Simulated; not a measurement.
The reference is ZrS2 in the CdI2 type structure (space group P-3m1, No. 164; a = 3.635 Å, c = 5.720 Å; layered, stacked along the Cartesian z axis). Axes: x lies along a and z along c of the hexagonal cell.

Levels (PAW): PBE-D3(BJ) (420 eV, spin-orbit coupling left out); HSE06 (420 eV, no spin-orbit coupling).

Its gap is 0.66 eV with PBE-D3(BJ) and 1.42 eV with HSE06.

The change: uniaxial strain ε_yy = +4.32 %, all other strain components held at zero, atoms relaxed at fixed cell.

With PBE-D3(BJ) the gap becomes 0.74 eV.

Q: If the HSE06 correction stayed the same, what would the HSE06 gap be, and what does the HSE06 run give?

A: A rigid correction of +0.76 eV gives 1.50 eV. The HSE06 run gives 1.51 eV, so the two effects roughly add.

Single points use the geometry relaxed with PBE-D3(BJ). The hybrid gap comes from the SCF mesh plus the semilocal run's edge points and a few special points and is an upper bound. Whether these cells are dynamically stable was not tested.
